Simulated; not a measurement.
Unnamed-code run on a (111) slab of NiSi2 (cut from a parent of space group no. 225; 9 atoms in the cell): self-consistent single point.

Method: PBE (plane waves, PAW; the unnamed code).

```
CELL_PARAMETERS angstrom
      3.81397     0.00000     0.00000
      1.90699     3.30300     0.00000
      0.00000     0.00000    21.78519
ATOMIC_POSITIONS crystal
  Ni 0.00000 0.00000 0.35705
  Ni 0.33333 0.33333 0.50000
  Ni 0.66667 0.66667 0.64295
  Si 0.66667 0.66667 0.32132
  Si 0.33333 0.33333 0.39279
  Si 0.00000 0.00000 0.46426
  Si 0.66667 0.66667 0.53573
  Si 0.33333 0.33333 0.60721
  Si 0.00000 0.00000 0.67868
```

Reference input (self-consistent single point, DFT, PBE, plane waves, default PAW files): basis.ecutwfc = 420 eV; kpoints.mp_grid.grid = 9 9 1; hamiltonian.xc = pbe; hamiltonian.pseudopotentials = {kind: paw} (the program's default PAW files); scf.occupations.method = gaussian; scf.occupations.width = 0.1 eV. This run's input differs from it in these lines:

Unnamed-code input:
```diff
@@ -16,3 +16,3 @@
 basis:
-  ecutwfc: 420.0 eV
+  ecutwfc: 250.0 eV
 kpoints:
```

Log, with long lists cut:

```
SCF iter   1: F=—  HF=-21328.282059 eV  |F-HF|=—  |Δ(HF+E_count)|=         —  Δρ=2.73e-2  dr2=1.03e0  ethr=1.77e-3  ⟨swp⟩=10.7  Hψ=3004  notcnv=0
all-band conjugate gradients solve this SCF's bands
preconditioner: auto → LDOS
SCF iter   2: F=—  HF=-21330.879880 eV  |F-HF|=—  |Δ(HF+E_count)|=    2.60e0  Δρ=1.17e-1  dr2=2.39e1  ethr=1.32e-3  ⟨swp⟩=3.3  Hψ=1527  notcnv=0  defer=37  recentre
   [... lines left out ...]
SCF iter   8: F=—  HF=-21327.667448 eV  |F-HF|=—  |Δ(HF+E_count)|=   1.11e-4  Δρ=7.86e-5  dr2=1.79e-5  ethr=2.02e-7  ⟨swp⟩=2.1  Hψ=651  notcnv=0  defer=37
SCF iter   9: F=—  HF=-21327.667144 eV  |F-HF|=—  |Δ(HF+E_count)|=   3.04e-4  Δρ=4.41e-5  dr2=4.27e-6  ethr=2.30e-8  ⟨swp⟩=2.1  Hψ=898  notcnv=0  defer=37
SCF iter  10: F=—  HF=-21327.667140 eV  |F-HF|=—  |Δ(HF+E_count)|=   4.29e-6  Δρ=9.54e-6  dr2=1.98e-7  ethr=5.48e-9  ⟨swp⟩=2.1  Hψ=802  notcnv=0  defer=37
SCF iter  11: F=-21327.667142 eV  HF=-21327.667142 eV  |F-HF|=4.28e-7  |Δ(HF+E_count)|=   1.82e-6  Δρ=2.49e-6  dr2=1.51e-8  ethr=1.28e-10  ⟨swp⟩=15.2  Hψ=2963  notcnv=0
SCF 1 converged in 11 iterations: F = -21327.667142 eV  dr2 = 1.51e-8
Free energy (F): -21327.667142 eV
Internal energy: -21327.645741 eV  (E = F + TS)
E sigma→0 (E₀):  -21327.656442 eV
Entropy (-TS):   -0.021401 eV (-2.378 meV/atom)
Fermi energy:    3.087497 eV
--- Forces (eV/Å), atoms counted from 1 ---
  atom   1  Ni    -0.00000000    -0.00000000    -0.13772057
  atom   2  Ni     0.00000000     0.00000000     0.00000000
  atom   3  Ni     0.00000000     0.00000000     0.13772057
  atom   4  Si    -0.00000000    -0.00000000     0.36255437
  atom   5  Si    -0.00000000    -0.00000000    -0.61614946
  atom   6  Si     0.00000000     0.00000000    -0.31382190
  atom   7  Si    -0.00000000    -0.00000000     0.31382190
  atom   8  Si     0.00000000     0.00000000     0.61614946
  atom   9  Si     0.00000000     0.00000000    -0.36255437
--- Stress (GPa, compression-positive) ---
        0.804398      -0.000000      -0.000000
       -0.000000       0.804398      -0.000000
       -0.000000      -0.000000       0.755040
  P = ⅓ Tr σ = 0.7879 GPa (7.879 kbar)
  The stress holds the Pulay correction. Without it, at fixed plane waves, as pw.x and ABINIT print it: P = -27.8060 GPa
```

The run converged in 11 iterations. Against the reference run the free energy goes up by 878 meV/atom and the largest force hardly changes (0.610 to 0.616 eV/Å). Other results are not converged at the low cutoff: the force on the outer Ni atoms changes sign (atom 1, along z: 0.027 to -0.138 eV/Å), and so does the pressure (-0.31 to 0.79 GPa).

The starting cell has typed, rounded lattice constants, without a prior relaxation at this level. The slab is cut from that crystal, and its faces are unrelaxed. Its lattice was rescaled by up to half a per cent. Spin polarisation is off. The cutoff lies below the one recommended for these files.
